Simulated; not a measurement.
```
CELL_PARAMETERS angstrom
      3.37198     0.00000     0.00000
     -1.68599     2.92022     0.00000
      0.00000     0.00000    27.32000
ATOMIC_POSITIONS crystal
  S  0.66667 0.33333 0.33459
  Ti 0.00000 0.00000 0.38685
  S  0.33333 0.66667 0.43920
  Se 0.66667 0.33333 0.54357
  W  0.33333 0.66667 0.60392
  Se 0.66667 0.33333 0.66441
```

These are PBE+D3(BJ) (plane waves to 420 eV, PAW) values and carry that method's errors. Scalar-relativistic, without spin–orbit coupling; the runs are not spin-polarised; with elements this heavy it can move edges by tenths of an eV. Its k-point mesh 15×15×1, Fermi–Dirac width 0.05 eV. A dipole correction is on. At this level the TiS2 sheet is a semimetal with slightly overlapping bands, and the barriers treat it as the metal of the contact.

Task: Name the layers and their stacking, and give its binding and band alignment.

Result: WSe2 (1×1) on TiS2 (1×1), started at parallel, no shift (TiS2 octahedral (1T); WSe2 trigonal-prismatic (1H); facing atoms over hollows or bridges; layers strained to one cell).
* **step of the vacuum level across the stack (top less bottom)**: -0.65 eV
* **in-plane strain of WSe2 against the same sheet relaxed alone**: +2.6 %
* **interaction energy of the frozen layers**: -33.2 meV/Å²
* **interaction energy without the D3 term at this geometry**: +4.9 meV/Å²
* **work functions of the lower and upper faces**: 5.74 and 5.09 eV
* **electron and hole barriers of WSe2, by shifting the isolated sheet's edges rigidly with the potential inside it**: 1.26 and 0.09 eV (in the stack itself, a state at Γ that lies mostly on WSe2 is just above the Fermi level, so the small hole barrier doesn't survive the layers' mixing)
* **work function of the free TiS2 face**: 5.78 eV
* **electron barrier by the Schottky–Mott rule, from the layers frozen as in the stack**: 1.94 eV
